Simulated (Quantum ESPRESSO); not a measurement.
Quantum ESPRESSO run on Zr (Im-3m, 1 atom in the cell): self-consistent single point

Computed with revPBE, GBRV 1.5 ultrasoft (PBE) pseudopotentials (plane waves; Quantum ESPRESSO).

The input file:

```fortran
&control
   calculation = 'scf'
   prefix = 'pwscf'
   outdir = './work'
   pseudo_dir = './'
   tprnfor = .true.
   tstress = .true.
/
&system
   ibrav = 0
   nat = 1
   ntyp = 1
   ecutwfc = 40
   ecutrho = 320
   occupations = 'smearing'
   smearing = 'cold'
   degauss = 0.0147
   input_dft = 'revpbe'
/
&electrons
   conv_thr = 1.0d-9
   mixing_beta = 0.3
/
ATOMIC_SPECIES
Zr    91.2240  zr_pbe_v1.uspp.F.UPF
ATOMIC_POSITIONS crystal
Zr    0.0000000000    0.0000000000    0.0000000000
K_POINTS automatic
17 17 17  1 1 1
CELL_PARAMETERS angstrom
  -1.7908450000     1.7908450000     1.7908450000
   1.7908450000    -1.7908450000     1.7908450000
   1.7908450000     1.7908450000    -1.7908450000
```

Log, with long lists cut:

```
     Message from routine setup:
     using ibrav=0 with symmetry is DISCOURAGED, use correct ibrav instead
     G-vector sticks info
     --------------------
     sticks:   dense  smooth     PW     G-vecs:    dense   smooth      PW
     Sum         821     411    165                14915     5281    1289

     bravais-lattice index     =            0
     lattice parameter (alat)  =       5.8616  a.u.
     unit-cell volume          =     155.0353 (a.u.)^3
     number of atoms/cell      =            1
     number of atomic types    =            1
     number of electrons       =        12.00
     number of Kohn-Sham states=           10
     kinetic-energy cutoff     =      40.0000  Ry
     charge density cutoff     =     320.0000  Ry
     scf convergence threshold =      1.0E-09
     mixing beta               =       0.3000
     number of iterations used =            8  plain     mixing
     Exchange-correlation= REVPBE
                           (   1   4   4   4   0   0   0)

     crystal axes: (cart. coord. in units of alat)
               a(1) = (  -0.577350   0.577350   0.577350 )
               a(2) = (   0.577350  -0.577350   0.577350 )
               a(3) = (   0.577350   0.577350  -0.577350 )

     reciprocal axes: (cart. coord. in units 2 pi/alat)
               b(1) = (  0.000000  0.866025  0.866025 )
               b(2) = (  0.866025  0.000000  0.866025 )
               b(3) = (  0.866025  0.866025  0.000000 )

     ./zr_pbe_v1.uspp.F.UPF
     Pseudo is Ultrasoft + core correction, Zval = 12.0
     Using radial grid of  887 points,  6 beta functions with:
     Q(r) pseudized with  6 coefficients,  rinner =    1.200   1.200   1.200
                                                       1.200   1.200

     atomic species   valence    mass     pseudopotential
     Zr               12.00    91.22400     Zr( 1.00)

     48 Sym. Ops., with inversion, found

   Cartesian axes

     site n.     atom                  positions (alat units)
         1        Zr     tau(   1) = (   0.0000000   0.0000000   0.0000000  )

     number of k points=   165  Marzari-Vanderbilt smearing, width (Ry)=  0.0147

     Number of k-points >= 100: set verbosity='high' to print them.

     Dense  grid:    14915 G-vectors     FFT dimensions: (  36,  36,  36)

     Smooth grid:     5281 G-vectors     FFT dimensions: (  24,  24,  24)

     Initial potential from superposition of free atoms

     starting charge      11.9979, renormalised to      12.0000

     negative rho (up, down):  5.922E-02 0.000E+00

     Self-consistent Calculation

     iteration #  1     ecut=    40.00 Ry     beta= 0.30
     Davidson diagonalization with overlap
     ethr =  1.00E-02,  avg # of iterations =  2.0

     Threshold (ethr) on eigenvalues was too large:
     Diagonalizing with lowered threshold

     Davidson diagonalization with overlap
     ethr =  7.73E-05,  avg # of iterations =  2.8

     negative rho (up, down):  5.932E-02 0.000E+00

     total energy              =     -99.17063872 Ry
     estimated scf accuracy    <       0.01147406 Ry

     iteration #  2     ecut=    40.00 Ry     beta= 0.30
     Davidson diagonalization with overlap
     ethr =  9.56E-05,  avg # of iterations =  1.0

     negative rho (up, down):  5.964E-02 0.000E+00

     total energy              =     -99.16966178 Ry
     estimated scf accuracy    <       0.00320787 Ry

     iteration #  3     ecut=    40.00 Ry     beta= 0.30
     Davidson diagonalization with overlap
     ethr =  2.67E-05,  avg # of iterations =  2.1

     negative rho (up, down):  5.996E-02 0.000E+00

     total energy              =     -99.17030519 Ry
     estimated scf accuracy    <       0.00010284 Ry

   [... 3 blocks of this kind left out ...]

     iteration #  7     ecut=    40.00 Ry     beta= 0.30
     Davidson diagonalization with overlap
     ethr =  2.41E-09,  avg # of iterations =  2.0

     negative rho (up, down):  5.996E-02 0.000E+00

     total energy              =     -99.17032099 Ry
     estimated scf accuracy    <          3.9E-09 Ry

     iteration #  8     ecut=    40.00 Ry     beta= 0.30
     Davidson diagonalization with overlap
     ethr =  3.22E-11,  avg # of iterations =  2.0

     negative rho (up, down):  5.996E-02 0.000E+00

     End of self-consistent calculation

     Number of k-points >= 100: set verbosity='high' to print the bands.

     the Fermi energy is    14.1380 ev

!    total energy              =     -99.17032099 Ry
     estimated scf accuracy    <          3.9E-10 Ry
     smearing contrib. (-TS)   =      -0.00015692 Ry
     internal energy E=F+TS    =     -99.17016407 Ry

     The total energy is F=E-TS. E is the sum of the following terms:
     one-electron contribution =     -17.43603638 Ry
     hartree contribution      =      13.51040917 Ry
     xc contribution           =     -17.81876451 Ry
     ewald contribution        =     -77.42577235 Ry

     convergence has been achieved in   8 iterations

     negative rho (up, down):  5.996E-02 0.000E+00

     Forces acting on atoms (cartesian axes, Ry/au):

     atom    1 type  1   force =     0.00000000    0.00000000    0.00000000

     Total force =     0.000000     Total SCF correction =     0.000000

     negative rho (up, down):  5.996E-02 0.000E+00
          total   stress  (Ry/bohr**3)                   (kbar)     P=        9.63
   0.00006545  -0.00000000   0.00000000            9.63       -0.00        0.00
   0.00000000   0.00006545   0.00000000            0.00        9.63        0.00
   0.00000000   0.00000000   0.00006545            0.00        0.00        9.63

   JOB DONE.
```

The run converged in 8 iterations.

The starting cell comes from a database of computed structures (which also holds hypothetical and non-ambient phases and stackings), without a prior relaxation at this level. Its lattice was rescaled by a random factor within 2.5 % of one.
